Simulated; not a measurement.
# Pressure series in SrVO3

Consider SrVO$_{3}$ in the cubic perovskite structure (space group Pm-3m, No. 221; a = 3.841 Å; ferromagnetic).

Cell and atoms are relaxed at each pressure.

Level of theory: r2SCAN, PAW, cutoff 500 eV, without spin-orbit coupling.

Notes on the quantities. enthalpy: H = E + PV relative to the base's energy.

| case | largest site moment | shortest interatomic distance | enthalpy |
|---|---|---|---|
| base | 0.82 μB | 1.920 Å | – |
| pressure −2 GPa | 0.83 μB | [?] | -0.14 eV/atom |
| pressure −1 GPa | 0.82 μB | 1.924 Å | -0.07 eV/atom |
| pressure 0.3 GPa | 0.82 μB | 1.919 Å | +0.02 eV/atom |
| pressure 0.7 GPa | 0.82 μB | 1.918 Å | +0.05 eV/atom |
| pressure 1.5 GPa | 0.81 μB | 1.916 Å | +0.11 eV/atom |
| pressure 3 GPa | 0.81 μB | 1.911 Å | +0.21 eV/atom |
| pressure 5 GPa | 0.80 μB | [?] | +0.35 eV/atom |
| pressure 7.5 GPa | 0.78 μB | 1.898 Å | +0.52 eV/atom |
| pressure 10 GPa | 0.76 μB | 1.891 Å | +0.69 eV/atom |

Problem. Fill in the withheld entries from the trend.

Solution. 
- pressure −2 GPa, shortest interatomic distance: 1.927 Å
- pressure 5 GPa, shortest interatomic distance: 1.905 Å

Real SrVO$_{3}$ is a paramagnetic metal without ordered moments; the ferromagnetic order and its moments belong to this r2SCAN calculation, and other magnetic orders were not ruled out. Load acts through the strain it causes; cell and atoms are relaxed under it. No phonon test of stability was made. No other phases were tried under pressure. No Hubbard U is applied, and correlation can decide whether such a compound is a metal.
